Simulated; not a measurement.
Consider ZrSiO4 (space group I4_1/amd, No. 141; a = 6.678 Å, c = 6.024 Å).

(Cell as relaxed with PBE.)

Levels (PAW, earlier PAW set): PBE (420 eV, no spin-orbit coupling); r2SCAN (500 eV, scalar-relativistic without spin-orbit coupling).

Each level relaxes its own structure.

```json
[
 {"quantity": "volume per atom", "PBE": "11.19 Å³", "r2SCAN": "?"},
 {"quantity": "lattice parameter a", "PBE": "6.678 Å", "r2SCAN": "?"},
 {"quantity": "lattice parameter c", "PBE": "6.024 Å", "r2SCAN": "?"}
]
```

Problem. Given the PBE results, estimate those of r2SCAN.

Solution. 
- volume per atom, r2SCAN: 10.95 Å³
- lattice parameter a, r2SCAN: 6.623 Å
- lattice parameter c, r2SCAN: 5.989 Å

PBE's volume per atom lies 0.245 Å³ above r2SCAN's (2.2 %); PBE's lattice parameter a lies 0.0544 Å above r2SCAN's (0.8 %); PBE's lattice parameter c lies 0.035 Å above r2SCAN's (0.6 %). Neither level is exact; r2SCAN is the comparison here, not a measurement.

No phonon test of stability was made.
